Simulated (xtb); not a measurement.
xtb 6.7.1, GFN2-xTB: Zr(NH2)2(Me)(OSiH3) ([CH3][Zr]([NH2])([NH2])[O][SiH3]), 16 atoms. The geometry is a generated start, not checked to be a minimum at this level.

* **method**: GFN2-xTB
* **--acc**: 1 (default)
* **--etemp (K)**: 300 (default)
* **detailed input (--input)**: none: ANC optimiser, Lindh (1995) Hessian, microcycle=20, maxdispl=1.0, hlow=0.01 (default)
* **basis functions**: 46
* **valence electrons**: 38

```xyz
16

Zr    -0.1781     0.5333     0.1153
N      0.1769     2.5367     0.1045
H      0.9544     2.8925    -0.4658
H      0.1334     3.1317     0.9405
N      0.0180    -0.2439     1.9844
H      0.0108     0.3141     2.8451
H      0.7222    -0.9814     2.1258
C     -2.2764     0.1207    -0.5608
H     -2.8863     1.0326    -0.6699
H     -2.7995    -0.5464     0.1476
H     -2.2614    -0.3880    -1.5432
O      1.0181    -0.2638    -1.2073
Si     1.6827    -1.6987    -1.0071
H      2.7634    -1.6284     0.0196
H      2.2744    -2.1348    -2.2772
H      0.6475    -2.6762    -0.5517
```

Charge 0 and multiplicity 1 are set for this test and not shown to be the ground state.

The structure is relaxed from this start with --opt LEVEL for the levels crude, sloppy, loose, lax, normal, tight, vtight, extreme, once each. Up to the end of the extreme run atoms move by at most 0.89 Å along an axis.

### Question
What is the loosest level that ends within 1 meV of the extreme run, and how many cycles does it take?

### Answer
vtight: 96 cycles against 113, ending 0.036 meV above.

```
level    cycles  energy above the extreme run (meV)  gradient norm (eV/Å)
-------  ------  ----------------------------------  --------------------
crude         1                                  48                  0.20
sloppy        1                                  48                  0.20
loose         1                                  48                  0.20
lax          22                                 3.0                 0.057
normal       26                                 2.2                 0.044
tight        37                                 1.4                 0.017
vtight       96                               0.036                0.0043
extreme     113                                   —                0.0018
```
